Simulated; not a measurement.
For ZrO2 (model structure, started from the tetragonal ZrO2 type, P4₂/nmc, No. 137, 6 atoms in the cell; like a known high-temperature phase), PBE (PAW) gives:

- equilibrium lattice constant a = 3.621 Å
- lattice parameter c = 5.284 Å
- cohesive energy = 7.53 eV/atom (against free atoms, Zr with four unpaired electrons; the real Zr atom has two)

**Question.** What does r²SCAN (plane waves, PAW) give for the same quantities?

**Answer.** 
- lattice constant a: 3.601 Å (decreases by 0.6 %)
- lattice parameter c: 5.229 Å (shrinks by 1.0 %)
- cohesive energy: 7.51 eV/atom (is nearly the same, but against a Zr atom with two unpaired electrons, so the small change also holds the switch of atomic state)

Changes are worked out from the printed values.

Unless a cell is named, each level is at its own relaxed cell (PBE 11.55, r²SCAN 11.30 Å³/atom).

The program's density-functional and Hartree–Fock values are scalar-relativistic unless marked +SOC, with PAW data made under PBE.

A model structure was made by putting elements into a prototype or built by hand; here it ended with the formula and space group of a phase in our tables.
